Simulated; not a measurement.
Rock-salt TbN, treated with r²SCAN (PAW).

Numerical settings: plane-wave cutoff 560 eV, 20×20×20 k mesh, Fermi–Dirac smearing 0.05 eV, spin-polarised with parallel moments, scalar-relativistic PAW data made under PBE.

A third-order Birch–Murnaghan fit to the energies gives V0 = 14.657 Å³/atom, B0 = 154 GPa, B′ = 4.1.

| V (Å³/atom) | P (GPa) |
|---|---|
| 13.777 | 10.83 |
| 14.070 | [?] |
| 14.363 | [?] |
| 14.656 | 0.01 |
| 14.950 | -2.90 |
| 15.243 | [?] |
| 15.536 | [?] |

Q: Estimate the withheld pressures from this fit; the answers are the runs' own values.

A: 
- 14.070, P (GPa): 6.84
- 14.363, P (GPa): 3.24
- 15.243, P (GPa): -5.55
- 15.536, P (GPa): -7.95

The formula P = (3/2) B0 (x^(7/3) − x^(5/3)) [1 + (3/4)(B′ − 4)(x^(2/3) − 1)] with x = V0/V meets the computed pressures within 0.03 GPa when these rounded values are put in.

Measured, for comparison: equilibrium volume per atom 14.90 Å³/atom (temperature not stated, not corrected to a static lattice; as tabulated in Natali et al. (2013), arXiv:1208.2410). Computed (rounded) less measured: equilibrium volume per atom -1.6 %. A static lattice is as a rule a little smaller and stiffer than an uncorrected measurement, which can account for part of this.

Note: the magnetic order was assumed, not searched for or taken from measurement; the 4f shell is treated without U or exact exchange, so its levels and filling can be wrong.

Spin–orbit coupling is not included; it can open a gap where bands touch, and shift volumes and moduli.

Cost on a shared machine: roughly 18 core-minutes.
